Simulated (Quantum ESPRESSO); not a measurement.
A self-consistent single point of Ni (Im-3m, 1 atom in the cell) with Quantum ESPRESSO

Method: LDA (PZ), GBRV 1.5 ultrasoft (LDA) pseudopotentials (plane waves; Quantum ESPRESSO).

The input file:

```fortran
&control
 calculation = 'scf',
 prefix = 'Ni',
 outdir = './tmp/',
 pseudo_dir = './',
 tprnfor = .true.,
 tstress = .true.,
/
&system
 ibrav = 0,
 nat = 1,
 ntyp = 1,
 ecutwfc = 50,
 ecutrho = 400,
 occupations = 'smearing',
 smearing = 'fd',
 degauss = 0.0073499,
 nspin = 2,
 starting_magnetization(1) = 0.111,
/
&electrons
 conv_thr = 1.0e-11,
 mixing_beta = 0.4,
/
ATOMIC_SPECIES
Ni    58.6934  ni_lda_v1.4.uspp.F.UPF
ATOMIC_POSITIONS crystal
Ni    0.0000000000    0.0000000000    0.0000000000
K_POINTS automatic
12 12 12  0 0 0
CELL_PARAMETERS angstrom
  -1.3906340000     1.3906340000     1.3906340000
   1.3906340000    -1.3906340000     1.3906340000
   1.3906340000     1.3906340000    -1.3906340000
```

Output (repeated stretches shortened):

```
     Message from routine setup:
     using ibrav=0 with symmetry is DISCOURAGED, use correct ibrav instead
     G-vector sticks info
     --------------------
     sticks:   dense  smooth     PW     G-vecs:    dense   smooth      PW
     Sum         623     311    129                 9861     3463     959

     bravais-lattice index     =            0
     lattice parameter (alat)  =       4.5517  a.u.
     unit-cell volume          =      72.5931 (a.u.)^3
     number of atoms/cell      =            1
     number of atomic types    =            1
     number of electrons       =        18.00
     number of Kohn-Sham states=           13
     kinetic-energy cutoff     =      50.0000  Ry
     charge density cutoff     =     400.0000  Ry
     scf convergence threshold =      1.0E-11
     mixing beta               =       0.4000
     number of iterations used =            8  plain     mixing
     Exchange-correlation=  SLA  PZ   NOGX NOGC
                           (   1   1   0   0   0   0   0)

     crystal axes: (cart. coord. in units of alat)
               a(1) = (  -0.577350   0.577350   0.577350 )
               a(2) = (   0.577350  -0.577350   0.577350 )
               a(3) = (   0.577350   0.577350  -0.577350 )

     reciprocal axes: (cart. coord. in units 2 pi/alat)
               b(1) = (  0.000000  0.866025  0.866025 )
               b(2) = (  0.866025  0.000000  0.866025 )
               b(3) = (  0.866025  0.866025  0.000000 )

     ./ni_lda_v1.4.uspp.F.UPF
     Pseudo is Ultrasoft + core correction, Zval = 18.0
     Using radial grid of  865 points,  6 beta functions with:
     Q(r) pseudized with 10 coefficients,  rinner =    0.980   0.980   0.980
                                                       0.980   0.980

     atomic species   valence    mass     pseudopotential
     Ni               18.00    58.69340     Ni( 1.00)

     Starting magnetic structure
     atomic species   magnetization
     Ni              0.111

     48 Sym. Ops., with inversion, found

   Cartesian axes

     site n.     atom                  positions (alat units)
         1        Ni     tau(   1) = (   0.0000000   0.0000000   0.0000000  )

     number of k points=    72  Fermi-Dirac smearing, width (Ry)=  0.0073
                       cart. coord. in units 2pi/alat
        k(    1) = (   0.0000000   0.0000000   0.0000000), wk =   0.0005787
        k(    2) = (   0.0721688   0.0721688   0.0000000), wk =   0.0069444
        k(    3) = (   0.1443376   0.1443376   0.0000000), wk =   0.0069444
   [... 69 lines left out ...]

     Dense  grid:     9861 G-vectors     FFT dimensions: (  30,  30,  30)

     Smooth grid:     3463 G-vectors     FFT dimensions: (  24,  24,  24)

     Initial potential from superposition of free atoms

     starting charge      16.0000, renormalised to      18.0000

     Self-consistent Calculation

     iteration #  1     ecut=    50.00 Ry     beta= 0.40
     Davidson diagonalization with overlap
     ethr =  1.00E-02,  avg # of iterations =  3.5

     total energy              =    -333.19502486 Ry
     estimated scf accuracy    <      31.26931659 Ry

     total magnetization       =     0.68 Bohr mag/cell
     absolute magnetization    =     0.69 Bohr mag/cell

     iteration #  2     ecut=    50.00 Ry     beta= 0.40
     Davidson diagonalization with overlap
     ethr =  1.00E-02,  avg # of iterations =  3.0

     total energy              =    -341.62268894 Ry
     estimated scf accuracy    <       9.90138392 Ry

     total magnetization       =     0.00 Bohr mag/cell
     absolute magnetization    =     0.12 Bohr mag/cell

     iteration #  3     ecut=    50.00 Ry     beta= 0.40
     Davidson diagonalization with overlap
     ethr =  1.00E-02,  avg # of iterations =  2.0

     total energy              =    -343.18661517 Ry
     estimated scf accuracy    <       0.02155596 Ry

     total magnetization       =     0.76 Bohr mag/cell
     absolute magnetization    =     0.82 Bohr mag/cell

   [... 10 blocks of this kind left out ...]

     iteration # 14     ecut=    50.00 Ry     beta= 0.40
     Davidson diagonalization with overlap
     ethr =  8.53E-11,  avg # of iterations =  1.5

     total energy              =    -343.19231335 Ry
     estimated scf accuracy    <          1.6E-11 Ry

     total magnetization       =     0.42 Bohr mag/cell
     absolute magnetization    =     0.47 Bohr mag/cell

     iteration # 15     ecut=    50.00 Ry     beta= 0.40
     Davidson diagonalization with overlap
     ethr =  1.00E-13,  avg # of iterations =  2.1

     Magnetic moment per site  (integrated on atomic sphere of radius R)
     atom   1 (R=0.413)  charge= 16.5443  magn=  0.4443

     End of self-consistent calculation

     Number of k-points >= 100: set verbosity='high' to print the bands.

     the Fermi energy is    17.5530 ev

!    total energy              =    -343.19231335 Ry
     estimated scf accuracy    <          8.1E-12 Ry
     smearing contrib. (-TS)   =      -0.00464737 Ry
     internal energy E=F+TS    =    -343.18766598 Ry

     The total energy is F=E-TS. E is the sum of the following terms:
     one-electron contribution =    -190.61248719 Ry
     hartree contribution      =     106.82659328 Ry
     xc contribution           =     -35.05841223 Ry
     ewald contribution        =    -224.34335985 Ry

     total magnetization       =     0.42 Bohr mag/cell
     absolute magnetization    =     0.47 Bohr mag/cell

     convergence has been achieved in  15 iterations

     Forces acting on atoms (cartesian axes, Ry/au):

     atom    1 type  1   force =     0.00000000    0.00000000    0.00000000

     Total force =     0.000000     Total SCF correction =     0.000000

          total   stress  (Ry/bohr**3)                   (kbar)     P=     -132.51
  -0.00090078  -0.00000000  -0.00000000         -132.51       -0.00       -0.00
  -0.00000000  -0.00090078  -0.00000000           -0.00     -132.51       -0.00
  -0.00000000  -0.00000000  -0.00090078           -0.00       -0.00     -132.51

   JOB DONE.
```

The run converged in 15 iterations.

The starting cell comes from a database of computed structures (which also holds hypothetical and non-ambient phases and stackings), without a prior relaxation at this level. Its lattice was rescaled by up to half a per cent. This is bcc nickel, run as a ferromagnet; the stable phase is fcc. The moment fell from a deliberately high starting guess of 2 μB to 0.42 μB per cell, so the drop by itself is no sign of a wrong state. With a pressure of about -13 GPa the cell is away from its equilibrium volume at this level.
